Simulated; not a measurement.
## Stackings of InS on GaSe

Shifts are of the upper layer in fractions of its own cell; each row is held in its registry by symmetry or ends near it. The vacuum step is the top level less the bottom one. Sheets (the planes next to the gap being Se below and S above; InS a predicted or substrate-bound sheet, here free; layers strained to one cell).

Levels used, each named beside its values: PBE+D3(BJ) (plane waves to 420 eV, PAW); PBE (plane waves to 420 eV, PAW); r2SCAN (plane waves to 500 eV, PAW). Geometries and values that name no level are of the first. Spin–orbit coupling is left out; PBE gaps are too small against experiment. A dipole correction is on.

```tsv
registry and contact	space group	spacing (Å)	energy over the lowest (meV/Å²)	vacuum step (eV)	PBE gap (eV)
antiparallel, no shift; facing atoms over hollows or bridges	P3m1	3.07	0.3	+0.08	1.44
parallel, no shift; facing S atop Se	P3m1	3.67	6.4	+0.06	1.49
parallel, shifted by (1/3,2/3); facing atoms over hollows or bridges	P3m1	3.01	0.0	+0.07	1.42
parallel, shifted by (2/3,1/3); facing atoms over hollows or bridges	P3m1	3.02	0.2	+0.09	1.42
```
